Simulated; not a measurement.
A set of related cells and their band gap.

Cell A: ZnO (wurtzite, P6₃mc), 4 atoms in the cell, k-point mesh 12×12×8 on the run's own vectors.
```yaml
crystal:
  lattice:
    - [3.27936, 0.00000, 0.00000]
    - [-1.63968, 2.84001, 0.00000]
    - [0.00000, 0.00000, 5.29357]
  atoms:
    - { symbol: Zn, position: [0.66667, 0.33333, 0.50061] }
    - { symbol: Zn, position: [0.33333, 0.66667, 0.00061] }
    - { symbol: O, position: [0.66667, 0.33333, 0.87970] }
    - { symbol: O, position: [0.33333, 0.66667, 0.37970] }
```

Cell B: SnO2 (rutile, P4₂/mnm), 6 atoms in the cell, k-point mesh 10×8×8 on the run's own vectors.
```yaml
crystal:
  lattice:
    - [0.00000, 0.00000, 3.23824]
    - [4.82718, 0.00000, 0.00000]
    - [0.00000, 4.82718, 0.00000]
  atoms:
    - { symbol: Sn, position: [0.50000, 0.50000, 0.50000] }
    - { symbol: Sn, position: [0.00000, 0.00000, 0.00000] }
    - { symbol: O, position: [0.50000, 0.19342, 0.80658] }
    - { symbol: O, position: [0.50000, 0.80658, 0.19342] }
    - { symbol: O, position: [0.00000, 0.69342, 0.69342] }
    - { symbol: O, position: [0.00000, 0.30658, 0.30658] }
```

All numbers come from an electronic-structure code, plane waves with PAW, the program's default PAW set, cutoff 420 eV, 500 eV for r2SCAN. The structures are at rest with PBE; other levels are single points on them. Neutral cells; Fermi-Dirac smearing of at most 0.05 eV in the solids, energies taken to zero width. The lattices are those relaxed with PBE, so at other levels the solids can be strained, which adds to the spread. No structure search was made; lower ones may exist. Spin-orbit coupling is left out. A dispersion term ran beside these levels; it doesn't touch the electrons. Gaps are highest filled to lowest empty Kohn-Sham level on the run's k-point mesh, states of defects and surfaces included; edges off the mesh make the true gap smaller, and under 0.08 eV counts as none; a gap is called direct where the least direct separation is within 0.02 eV of it.

Q: Predict the band gap (eV) of each cell with PBE.

A: 
```tsv
cell	PBE
A	0.74 (direct)
B	0.68 (direct)
```

With PBE the value of A exceeds that of B by 0.06 eV.

Q: How do the other levels compare?

A: 
```
cell         r2SCAN
----  -------------
A     1.17 (direct)
B     1.33 (direct)
```

With r2SCAN the value of B exceeds that of A by 0.16 eV.
